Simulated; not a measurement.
Cu interstitial in wurtzite GaN

Method: PBE, PAW (plane waves to 420 eV). Cell: 96 sites, 3×2×2 repeats of a cell of 8 atoms; final energies on a 2×2×2 shifted mesh. Site at the start: void with 3N nearest. Energies of charged states are corrected for periodic images (point charge plus alignment at distant sites). Dielectric constants: PBE linear response of the host. Host gap at this level: 1.71 eV. Finite-size and sampling errors can reach tenths of an eV here. PBE underestimates the host's gap, which shifts levels and can delocalise carriers. Spin–orbit coupling is left out, and no Hubbard U is applied to the open shells. Each state is the lowest found from its start.

Formation energies E_f are given with the Fermi level at the valence-band maximum. Chemical conditions: Ga-rich (Δμ(Cu) = -0.23 eV, bounded by Ga2Cu (P4/mmm); only phases computed here count, gases as isolated molecules at 0 K). Reference phases: Cu: fcc Cu.

The name describes the start; the neighbours show where the atoms ended.

Charges with a result: +2, +1, 0. Others weren't obtained, and one of them could lie lower, also by skipping a charge.

```json
[
 {"charge": "+2†", "moment (μB)": "0.9", "largest move off a lattice site (Å)": "0.18", "neighbours of the last Cu atom of the defect at the end (Å)": "N 1.98, N 1.98, N 1.99", "image correction with alignment (eV)": "0.99", "E_f, Ga-rich (eV)": "–"},
 {"charge": "+1", "moment (μB)": "not spin-polarised", "largest move off a lattice site (Å)": "0.15", "neighbours of the last Cu atom of the defect at the end (Å)": "N 2.01, N 2.01, N 2.01", "image correction with alignment (eV)": "0.37", "E_f, Ga-rich (eV)": "3.12"},
 {"charge": "0*", "moment (μB)": "quenched", "largest move off a lattice site (Å)": "0.15", "neighbours of the last Cu atom of the defect at the end (Å)": "N 2.01, N 2.02, N 2.02", "image correction with alignment (eV)": "–", "E_f, Ga-rich (eV)": "–"}
]
```

* At this level the carrier isn't localised at the defect: at charge 0 electrons occupy the conduction band. Such a state is shallow or no state of the defect, and this cell gives it no level.

† Not settled in this cell, so no level is given: charge +2: a level filled in part, carriers not clearly localised, level within 0.1 eV of a band edge or past it.

Starting moments that weren't kept: charge 0 began with 1 μB and ended with 0.0.

Flagged in the runs: a host whose relaxation on this sampling wasn't shown to rest.
